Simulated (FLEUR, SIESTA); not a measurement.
A SIESTA input for a self-consistent single point of MoSe2 (P1, 6 atoms in the cell) (DFT, GGA PBE, numerical atomic orbitals DZP, PseudoDojo PBE standard norm-conserving potentials (rewritten from UPF to PSML)):

```
# files in the folder: Mo.psml Se.psml (PseudoDojo PBE standard)
SystemName  MoSe2
SystemLabel MoSe2

NumberOfAtoms                6
NumberOfSpecies              2
%block ChemicalSpeciesLabel
  1 42 Mo
  2 34 Se
%endblock ChemicalSpeciesLabel
LatticeConstant              1.0 Ang
%block LatticeVectors
     3.348990000    0.000000000    0.000000000
    -1.674495000    2.900310000    0.000000000
     0.000000000    0.000000000   13.992748000
%endblock LatticeVectors
AtomicCoordinatesFormat      Fractional
%block AtomicCoordinatesAndAtomicSpecies
    -0.001904000   -0.011710000    0.246470000  1
    -0.005811000   -0.007648000    0.750437000  1
     0.328319000    0.668663000    0.369612000  2
     0.678020000    0.357785000    0.634494000  2
     0.674724000    0.318717000    0.867549000  2
     0.326652000    0.674193000    0.131438000  2
%endblock AtomicCoordinatesAndAtomicSpecies

XC.functional                GGA
XC.authors                   PBE
PAO.BasisSize                DZP
PAO.EnergyShift              0.005 Ry
MeshCutoff                   300 Ry
%block kgrid.MonkhorstPack
    7   0   0  0.0
    0   7   0  0.0
    0   0   2  0.0
%endblock kgrid.MonkhorstPack
OccupationFunction           FD
ElectronicTemperature        10 K

MaxSCFIterations             150
SCF.Mixer.Method             Pulay
SCF.Mixer.Weight             0.25
SCF.Mixer.History            8
SCF.DM.Tolerance             1.0E-04
Diag.ParallelOverK           true
WriteForces                  true
```

**Question.** Write the same calculation as an input for FLEUR.

**Answer.** One input that does it (others would too):

Input of the input generator:

```
MoSe2 crystal
&input film=f /
3.3489897592 0.0000000559 0.0000000000
-1.6744949280 2.9003101806 0.0000000000
0.0000000000 0.0000000000 13.9927480000
1.8897261246
1.0 1.0 1.0

6
42 -0.0019040000 -0.0117100000 0.2464700000
42 -0.0058110000 -0.0076480000 0.7504370000
34 0.3283190000 0.6686630000 0.3696120000
34 0.6780200000 0.3577850000 0.6344940000
34 0.6747240000 0.3187170000 0.8675490000
34 0.3266520000 0.6741930000 0.1314380000

&comp jspins=1 /
&kpt div1=7 div2=7 div3=2 gamma=t /
&end /
```

```xml
<?xml version="1.0" encoding="UTF-8" standalone="no"?>
<fleurInput fleurInputVersion="0.39">
   <comment>
      MoSe2 crystal                                                                                       
   </comment>
   <calculationSetup>
      <cutoffs Kmax="3.6" Gmax="14.4" GmaxXC="14.4" numbands="0"/>
      <scfLoop itmax="80" minDistance="0.00001" maxIterBroyd="15" imix="Anderson" alpha="0.05" precondParam="0.0" spinf="2.0"/>
      <coreElectrons ctail="T" frcor="F" kcrel="0" coretail_lmax="0"/>
      <xcFunctional name="pbe" relativisticCorrections="F"/>
      <magnetism jspins="1"/>
      <soc l_soc="F" theta="0.0" phi="0.0" spav="F"/>
      <expertModes spex="0" secvar="F"/>
      <geometryOptimization l_f="T" forcealpha="1.0" forcemix="BFGS" epsdisp="0.00001" epsforce="0.00001"/>
      <ldaU l_linMix="F" mixParam="0.05" spinf="1.0"/>
   </calculationSetup>
   <cell>
      <bzIntegration valenceElectrons="92.0" mode="hist" fermiSmearingEnergy="0.0001">
         <kPointListSelection listName="default-1"/>
         <!-- k-points included here -->
         <xi:include xmlns:xi="http://www.w3.org/2001/XInclude" href="kpts.xml"> </xi:include>
      </bzIntegration>
      <!-- symmetry operations included here -->
      <xi:include xmlns:xi="http://www.w3.org/2001/XInclude" href="sym.xml"> </xi:include>
      <bulkLattice scale="1.0">
         <bravaisMatrix>
            <row-1>    6.3286734389781030     0.0000001056356904     0.0000000000000000</row-1>
            <row-2>   -3.1643368109517960     5.4807919177231641     0.0000000000000000</row-2>
            <row-3>    0.0000000000000000     0.0000000000000000    26.4424614505443998</row-3>
         </bravaisMatrix>
      </bulkLattice>
   </cell>
   <atomSpecies>
      <species name="Molybdenum (Mo)" element="Mo" atomicNumber="42">
         <mtSphere radius="2.20" gridPoints="777" logIncrement="0.016"/>
         <atomicCutoffs lmax="8" lnonsphr="6"/>
         <electronConfig flipSpins="F">
            <coreConfig>(1s1/2) (2s1/2) (2p1/2) (2p3/2) (3s1/2) (3p1/2) (3p3/2) (3d3/2) (3d5/2)</coreConfig>
            <valenceConfig>(4s1/2) (4p1/2) (4p3/2) (5s1/2) (4d3/2) (4d5/2)</valenceConfig>
            <stateOccupation state="(5s1/2)" spinUp="0.5" spinDown="0.5"/>
            <stateOccupation state="(4d3/2)" spinUp="1.0" spinDown="1.0"/>
            <stateOccupation state="(4d5/2)" spinUp="1.5" spinDown="1.5"/>
         </electronConfig>
         <energyParameters s="5" p="5" d="4" f="4"/>
         <lo type="SCLO" l="0" n="4" eDeriv="0"/>
         <lo type="SCLO" l="1" n="4" eDeriv="0"/>
      </species>
      <species name="Selenium (Se)" element="Se" atomicNumber="34">
         <mtSphere radius="2.20" gridPoints="777" logIncrement="0.016"/>
         <atomicCutoffs lmax="8" lnonsphr="6"/>
         <electronConfig flipSpins="F">
            <coreConfig>(1s1/2) (2s1/2) (2p1/2) (2p3/2) (3s1/2) (3p1/2) (3p3/2)</coreConfig>
            <valenceConfig>(4s1/2) (3d3/2) (3d5/2) (4p1/2) (4p3/2)</valenceConfig>
            <stateOccupation state="(4p1/2)" spinUp="0.6666666666667" spinDown="0.6666666666667"/>
            <stateOccupation state="(4p3/2)" spinUp="1.3333333333333" spinDown="1.3333333333333"/>
         </electronConfig>
         <energyParameters s="4" p="4" d="3" f="4"/>
         <lo type="HELO" l="2" n="4" eDeriv="0"/>
      </species>
   </atomSpecies>
   <atomGroups>
      <atomGroup species="Molybdenum (Mo)">
         <relPos label="                   1">-.0019040000 -.0117100000 .2464700000</relPos>
         <force calculate="T" relaxXYZ="TTT"/>
      </atomGroup>
      <atomGroup species="Molybdenum (Mo)">
         <relPos label="                   2">-.0058110000 -.0076480000 -.2495630000</relPos>
         <force calculate="T" relaxXYZ="TTT"/>
      </atomGroup>
      <atomGroup species="Selenium (Se)">
         <relPos label="                   3">.3283190000 -.3313370000 .3696120000</relPos>
         <force calculate="T" relaxXYZ="TTT"/>
      </atomGroup>
      <atomGroup species="Selenium (Se)">
         <relPos label="                   4">-.3219800000 .3577850000 -.3655060000</relPos>
         <force calculate="T" relaxXYZ="TTT"/>
      </atomGroup>
      <atomGroup species="Selenium (Se)">
         <relPos label="                   5">-.3252760000 .3187170000 -.1324510000</relPos>
         <force calculate="T" relaxXYZ="TTT"/>
      </atomGroup>
      <atomGroup species="Selenium (Se)">
         <relPos label="                   6">.3266520000 -.3258070000 .1314380000</relPos>
         <force calculate="T" relaxXYZ="TTT"/>
      </atomGroup>
   </atomGroups>
   <output dos="F" band="F" slice="F">
      <checks vchk="F" cdinf="F"/>
      <bandDOS minEnergy="-.5*Htr" maxEnergy="0.5*Htr" sigma="0.015" storeEVData="T"/>
      <vacuumDOS vacdos="F" integ="F" star="F" nstars="0" locx1="0.0" locy1="0.0" locx2="0.0" locy2="0.0" nstm="0" tworkf="0.0"/>
      <unfoldingBand unfoldBand="F" supercellX="1" supercellY="1" supercellZ="1"/>
      <plotting iplot="0" polar="F">
         <plot TwoD="T" vec1="  1.0  0.0  0.0" vec2="  0.0  1.0  0.0" vec3="  0.0  0.0  1.0" zero="  0.0  0.0  0.0" file="plot"/>
      </plotting>
      <chargeDensitySlicing numkpt="0" minEigenval="0.0" maxEigenval="0.0" nnne="0" pallst="F"/>
      <specialOutput eonly="F"/>
      <magneticCircularDichroism mcd="F" energyLo="-10.0" energyUp="0.0"/>
   </output>
  <!-- We include the file relax.xml here to enable relaxations (see documentation) -->
  <xi:include xmlns:xi="http://www.w3.org/2001/XInclude" href="relax.xml"> <xi:fallback/> </xi:include>
</fleurInput>
```

Basis settings and potentials, where a program has them, do not carry over. This input uses DFT, PBE, all-electron FLAPW (FLEUR), scalar-relativistic valence.

The starting cell comes from a database of computed structures (which also holds hypothetical and non-ambient phases and stackings), without a prior relaxation at this level. Its lattice was rescaled by a random factor within 2.5 % of one. For this run, on top of that: atoms moved at random.
